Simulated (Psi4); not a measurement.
Psi4 1.11, M06-L/def2-svp: Au(Me)(C2H4) (C=C.[CH3][Au]), 11 atoms. The geometry is a generated start, not checked to be a minimum at this level.

```json
{
  "task": "gradient",
  "method": "m06-l",
  "basis": "def2-svp",
  "memory": "7 GB",
  "scf_type": "df (default)",
  "guess": "auto, which took SAD (default)",
  "diis_max_vecs": "10 (default)",
  "scf_initial_accelerator": "adiis (default)",
  "e_convergence": "1e-08 (default)",
  "d_convergence": "1e-08 (default)",
  "effective_core_potentials": "those of the basis set, past Kr",
  "basis functions (reference run)": "109",
  "grid points (reference run)": "2008602"
}
```

```xyz
11

Au     0.1508     0.2635     0.1158
C      1.1312     1.9100     0.8249
H      0.9505     2.0843     1.8837
H      0.8397     2.8305     0.3240
H      2.2117     1.8451     0.7192
C     -0.5673    -1.2983    -1.2265
C     -1.1017    -1.5184     0.0077
H     -1.1335    -0.8130    -2.0052
H      0.2999    -1.8460    -1.5608
H     -0.6724    -2.2464     0.6764
H     -2.1089    -1.2113     0.2408
```
Charge 0, spin multiplicity 1.

The reference run has dft_radial_points = 200, dft_spherical_points = 974, dft_pruning_scheme = none (default); it is not itself proven converged. Each setting ran once; only counts and results are compared.

Settings tried, all else as in the reference:
- dft_radial_points = 99, dft_spherical_points = 590, dft_pruning_scheme = robust
- dft_radial_points = 75 (default), dft_spherical_points = 434
- dft_radial_points = 75 (default), dft_spherical_points = 302 (default)
- dft_radial_points = 35, dft_spherical_points = 110
- dft_radial_points = 75 (default), dft_spherical_points = 302 (default), dft_pruning_scheme = treutler
- dft_radial_points = 150, dft_spherical_points = 770
- dft_radial_points = 75 (default), dft_spherical_points = 302 (default), dft_pruning_scheme = robust
- dft_radial_points = 99, dft_spherical_points = 590, dft_pruning_scheme = treutler
- dft_radial_points = 99, dft_spherical_points = 590
- dft_radial_points = 25, dft_spherical_points = 50
- dft_radial_points = 50, dft_spherical_points = 194

Task: Which settings reproduce the reference to 1.0 meV/atom in energy, 10 meV/Å in forces (largest component)?

Result: Within it: dft_radial_points = 150, dft_spherical_points = 770. Outside: dft_radial_points = 50, dft_spherical_points = 194; dft_radial_points = 99, dft_spherical_points = 590, dft_pruning_scheme = robust; dft_radial_points = 99, dft_spherical_points = 590; dft_radial_points = 99, dft_spherical_points = 590, dft_pruning_scheme = treutler; dft_radial_points = 75 (default), dft_spherical_points = 302 (default), dft_pruning_scheme = treutler; dft_radial_points = 75 (default), dft_spherical_points = 302 (default), dft_pruning_scheme = robust; dft_radial_points = 75 (default), dft_spherical_points = 302 (default); dft_radial_points = 75 (default), dft_spherical_points = 434; dft_radial_points = 35, dft_spherical_points = 110; dft_radial_points = 25, dft_spherical_points = 50.

```json
[
 {"setting": "the reference", "grid points": "2008602", "energy against the reference": "—", "difference in forces (largest component)": "—"},
 {"setting": "dft_radial_points = 150, dft_spherical_points = 770", "grid points": "1199013", "energy against the reference": "−0.0029 meV/atom", "difference in forces (largest component)": "0.22 meV/Å"},
 {"setting": "dft_radial_points = 50, dft_spherical_points = 194", "grid points": "103091", "energy against the reference": "−2.5 meV/atom", "difference in forces (largest component)": "37 meV/Å"},
 {"setting": "dft_radial_points = 99, dft_spherical_points = 590, dft_pruning_scheme = robust", "grid points": "443985", "energy against the reference": "−0.78 meV/atom", "difference in forces (largest component)": "45 meV/Å"},
 {"setting": "dft_radial_points = 99, dft_spherical_points = 590", "grid points": "608557", "energy against the reference": "−0.78 meV/atom", "difference in forces (largest component)": "45 meV/Å"},
 {"setting": "dft_radial_points = 99, dft_spherical_points = 590, dft_pruning_scheme = treutler", "grid points": "345825", "energy against the reference": "+0.15 meV/atom", "difference in forces (largest component)": "52 meV/Å"},
 {"setting": "dft_radial_points = 75 (default), dft_spherical_points = 302 (default), dft_pruning_scheme = treutler", "grid points": "141275", "energy against the reference": "+6.7 meV/atom", "difference in forces (largest component)": "270 meV/Å"},
 {"setting": "dft_radial_points = 75 (default), dft_spherical_points = 302 (default), dft_pruning_scheme = robust", "grid points": "170315", "energy against the reference": "+5.7 meV/atom", "difference in forces (largest component)": "270 meV/Å"},
 {"setting": "dft_radial_points = 75 (default), dft_spherical_points = 302 (default)", "grid points": "237677", "energy against the reference": "+5.7 meV/atom", "difference in forces (largest component)": "270 meV/Å"},
 {"setting": "dft_radial_points = 75 (default), dft_spherical_points = 434", "grid points": "341055", "energy against the reference": "+5.5 meV/atom", "difference in forces (largest component)": "270 meV/Å"},
 {"setting": "dft_radial_points = 35, dft_spherical_points = 110", "grid points": "41065", "energy against the reference": "−39 meV/atom", "difference in forces (largest component)": "390 meV/Å"},
 {"setting": "dft_radial_points = 25, dft_spherical_points = 50", "grid points": "13374", "energy against the reference": "+23 meV/atom", "difference in forces (largest component)": "420 meV/Å"}
]
```

Total energies are compared; such shifts often cancel in part in energy differences. The gradients leave out the derivatives of the grid weights. No test of the SCF solution's stability was run. The tolerance is a choice made for this comparison.
